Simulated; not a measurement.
Base system: Mg2Ge in the anti-fluorite structure (space group Fm-3m, No. 225; a = 6.421 Å). Axes: x, y, z lie along the cube axes.

Level of theory: plane-wave PAW DFT at the PBE level (unnamed code 420 eV), no spin-orbit coupling.

For the base:

| Quantity | Value |
|---|---|
| Shortest interatomic distance | 2.780 Å |
| Smallest direct gap | 0.95 eV |
| Valley order | X along ⟨100⟩ 0.17 eV; L along ⟨111⟩ 0.94 eV; Γ 0.95 eV |

The change: biaxial strain +0.42 %, plane normal [111], relaxed out of plane (Cartesian); in-plane vectors clamped, the third vector and the atoms free.

Q: What happens to the shortest interatomic distance, out-of-plane strain, smallest direct gap and valley order?

A: The shortest interatomic distance falls by 0.003 Å, from 2.780 Å to 2.777 Å; the out-of-plane strain is -0.18 %; the smallest direct gap shrinks by 0.06 eV to 0.89 eV; the valley order (the lowest conduction-band minima on the path, energy above the VBM, named in the base's zone) goes from X along ⟨100⟩ 0.17 eV; L along ⟨111⟩ 0.94 eV; Γ 0.95 eV to X along [001] 0.15 eV; L along [111] 0.85 eV; Γ 0.89 eV; L along [1-11] 0.90 eV.

Gaps are Kohn–Sham eigenvalue differences; semilocal functionals usually give less than the measured gap. Whether these cells are dynamically stable was not tested. The zero or small gap of Mg2Ge can change with the level of theory.
